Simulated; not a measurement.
The parent structure is CaO in the rock salt structure (space group Fm-3m, No. 225; a = 4.831 Å). Axes: x, y, z lie along the cube axes.

Level of theory: DFT with PBE, PAW potentials and a 420 eV plane-wave cutoff, without spin-orbit coupling.

Base values:

- Band gap: 3.66 eV

The change: strain tensor (xx, yy, zz, yz, xz, xy) = (+0.45, −1.96, −0.76, +0.11, +0.10, +0.54) %, atoms relaxed at fixed cell.

Question: What happens to the band gap?

Answer: The band gap drops by 0.08 eV to 3.58 eV.

Question: What happens to the hole mass?

Answer: The hole mass comes out as 2.2 mₑ along x, 0.37 mₑ along y, 2.8 mₑ along z (at Γ).

Effective masses come from finite differences of ±0.01 Å⁻¹. Gaps are Kohn–Sham eigenvalue differences; semilocal functionals usually give less than the measured gap. Stability against distortions was not tested.
